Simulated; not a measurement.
# Pressure series in AlFe

Take AlFe in the CsCl type structure (space group Pm-3m, No. 221; a = 2.8747 Å; ferromagnetic) as the base.

Cell and atoms are relaxed at each pressure.

Calculations: PBE (plane waves to 420 eV, PAW, spin-orbit coupling left out).

Notes on the quantities. enthalpy: H = E + PV relative to the base's energy.

```csv
change,volume per atom,enthalpy
base,11.88 Å³,–
pressure −2 GPa,12.02 Å³,-0.15 eV/atom
pressure −1 GPa,11.95 Å³,-0.07 eV/atom
pressure 1.8 GPa,11.76 Å³,+0.13 eV/atom
pressure 4.2 GPa,[?],+0.31 eV/atom
pressure 9 GPa,11.34 Å³,+0.65 eV/atom
pressure 18 GPa,10.91 Å³,+1.28 eV/atom
pressure 30 GPa,10.43 Å³,+2.07 eV/atom
pressure 45 GPa,9.96 Å³,+3.03 eV/atom
pressure 60 GPa,9.56 Å³,+3.94 eV/atom
```

Question: Complete the table.

Answer: 
- pressure 4.2 GPa, volume per atom: 11.61 Å³

The magnetic state is the one reached from the starting moments; the real material's order can differ, and small cells can't hold many antiferromagnetic ones. Load acts through the strain it causes; cell and atoms are relaxed under it. No phonon test of stability was made. Competing high-pressure phases were not computed.

The program is a code for electronic structure.
